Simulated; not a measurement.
Take Pb in the fcc (Cu type) structure (space group Fm-3m, No. 225; a = 5.040 Å; relaxed with 0.1 eV smearing) as the base. Axes: x, y, z lie along the cube axes.

Calculations: plane-wave PAW DFT at the PBE level (unnamed code 420 eV), no spin-orbit coupling.

Strains are applied to the cell and any free atomic positions relax.

One change was made to it. Results:

| quantity | base | after |
|---|---|---|
| energy relative to the base (free energy F) | 0 meV/atom | +4.5 meV/atom |
| pressure (mean of the normal stresses, compression positive) | 0.0 GPa | 1.3 GPa |

### Question
Which of these changes matches the shifts?
(A) uniaxial strain ε_zz = −3.00 %
(B) uniaxial strain ε_zz = −0.50 %
(C) uniaxial strain ε_zz = +2.00 %

### Answer
A, uniaxial strain ε_zz = −3.00 %. For comparison, the energy relative to the base in the other runs: uniaxial strain ε_zz = −0.50 % gives +0.1 meV/atom; uniaxial strain ε_zz = +2.00 % gives +1.8 meV/atom.

Stability against distortions was not tested.
